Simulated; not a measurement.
**PbF2: response to strain**

Start from PbF$_{2}$ in the fluorite structure (space group Fm-3m, No. 225; a = 5.899 Å). Axes: x, y, z lie along the cube axes.

Strains are applied to the cell and any free atomic positions relax; under biaxial strain the out-of-plane vector relaxes too.

The values are results of an electronic-structure code, PBEsol, PAW, cutoff 420 eV, no SOC, not measurements.

| case | out-of-plane strain | gap character | band gap |
|---|---|---|---|
| base | – | – | 4.31 eV |
| biaxial strain −3.00 %, plane normal [001], relaxed out of plane | +3.23 % | indirect, G–M (43 % along) → X | 4.10 eV |
| biaxial strain −2.50 %, plane normal [001], relaxed out of plane | +2.68 % | indirect, G–M (29 % along) → X | 4.14 eV |
| biaxial strain −2.00 %, plane normal [001], relaxed out of plane | +2.13 % | indirect, G–M (29 % along) → X | 4.18 eV |
| biaxial strain −1.50 %, plane normal [001], relaxed out of plane | +1.58 % | indirect, k = (0.200, 0.200, -1/2) in the run's primitive reciprocal basis → X | 4.22 eV |
| biaxial strain −0.50 %, plane normal [001], relaxed out of plane | +0.51 % | indirect, R → X | 4.28 eV |
| biaxial strain +0.50 %, plane normal [001], relaxed out of plane | -0.52 % | indirect, P → M | 4.27 eV |
| biaxial strain +1.50 %, plane normal [001], relaxed out of plane | -1.52 % | indirect, P → M | 4.20 eV |
| biaxial strain +2.00 %, plane normal [001], relaxed out of plane | -2.00 % | indirect, P → M | 4.16 eV |
| biaxial strain +3.00 %, plane normal [001], relaxed out of plane | -2.94 % | indirect, P → M | 4.10 eV |

Spin-orbit coupling, missing from the scalar runs, can matter with Pb. No phonon test of stability was made. Labels are those of the standard path for the cell's own space group.
